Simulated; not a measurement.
Reference: GaSb (F-43m), r2SCAN with spin-orbit coupling, rigid bands (plane waves, PAW); axes and stresses refer to this cell.

```
GaSb
1.0
    0.00000     3.05585     3.05585
    3.05585     0.00000     3.05585
    3.05585     3.05585     0.00000
Ga Sb
1 1
Direct
  0.00000   0.00000   0.00000
  0.25000   0.25000   0.25000
```

- hole conductivity mass = 0.29 mₑ
- Seebeck coefficient, p-type 1e19 cm⁻³ = 192 μV/K
- band gap = 0.28 eV

Change: biaxial stress in (110) of 1.8 GPa (compression positive). What happens to hole conductivity mass, Seebeck coefficient, p-type 1e19 cm⁻³, band gap?

hole conductivity mass drops to 0.173 mₑ; Seebeck coefficient, p-type 1e19 cm⁻³ falls to 148 μV/K; band gap increases to 0.33 eV.

Masses are for dilute carriers at 300 K, harmonic means over directions unless an axis is named. Seebeck coefficients are for the stated density at 300 K, with one relaxation time for all states and whether or not that doping can be reached. Stresses and pressures are the targets of the relaxation.  The structure type is held under load, also where the real crystal would transform.
